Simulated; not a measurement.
The parent structure is GaSe (space group R3m, No. 160; a cell from a computed database, its experimental status unchecked; layered, stacked along the Cartesian z axis).

```yaml
crystal:
  lattice:
    - [1.88599, 1.08888, 7.93155]
    - [-1.88599, 1.08888, 7.93155]
    - [0.00000, -2.17775, 7.93155]
  atoms:
    - { symbol: Ga, position: [0.05153, 0.05153, 0.05153] }
    - { symbol: Ga, position: [0.94884, 0.94884, 0.94884] }
    - { symbol: Se, position: [0.76761, 0.76761, 0.76761] }
    - { symbol: Se, position: [0.56600, 0.56600, 0.56600] }
```

Cartesian axes are those of the cell as printed.

Computed with Kohn–Sham DFT with the PBE-D3(BJ) functional, run with PAW and 420 eV plane waves, no spin-orbit coupling, earlier PAW set.

It is then changed as follows: every lattice vector is shortened by 1.21 %; the atoms relax in the strained cell.

**Question.** Predict the stress tensor and what it implies for the stiffness.

**Answer.** Stress of the strained cell less that of the base (GPa, compression positive):
```
   1.70    0.00    0.00
   0.00    1.70    0.00
   0.00    0.00    0.86
```

Then B = −ΔP/(ΔV/V₀) with ΔV/V₀ = -0.0359 gives secant stiffness values (nonlinear terms included at this strain): B (at held cell shape, above the free-shape value) ≈ 40 GPa.

Whether these cells are dynamically stable was not tested.
